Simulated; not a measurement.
Defect migration in theta Al2O3: O vacancy, charge state +2. The step: a nearby O atom hops onto the vacant site (strongly reconstructed ends); the atom moves 2.89 Å along (0.00, -0.98, 0.00) of the unit cell; at the start one Al stands off the lattice site; at the end one Al stands off the lattice site; the moving atom starts with neighbours Al at 1.78, Al at 1.85, Al at 1.88 Å and ends with Al at 1.78, Al at 1.85, Al at 1.88 Å. DFT values are from the program (plane-wave PAW, 420 eV unless said) in a cell of 120 host sites, spin-restricted, static, with no finite-size correction. The host's phase is taken as given; its stability against other phases was not computed. The charge state is imposed; whether it is stable for some Fermi level was not computed. Forms of the defect that were not tried may lie lower. For the PBE band: the saddle point's order was not checked.

```json
[
 {"Level": "PBE, the Γ point alone, band relaxed", "Forward barrier (eV)": "1.91", "Cost of the band or of the saddle's single point": "roughly 18 core-minutes"},
 {"Level": "PBE, a 2×2×2 k-point mesh shifted by half a step, same geometries", "Forward barrier (eV)": "1.93", "Cost of the band or of the saddle's single point": "around 2.4 core-minutes (rough)"},
 {"Level": "r2SCAN at 500 eV, the Γ point alone, same geometries", "Forward barrier (eV)": "(withheld)", "Cost of the band or of the saddle's single point": "very roughly 60 core-seconds"}
]
```

**Question.** Some entries are withheld; supply them.

**Answer.** 
- r2SCAN at 500 eV, the Γ point alone, same geometries, Forward barrier (eV): 1.96

The program is an electronic-structure code.
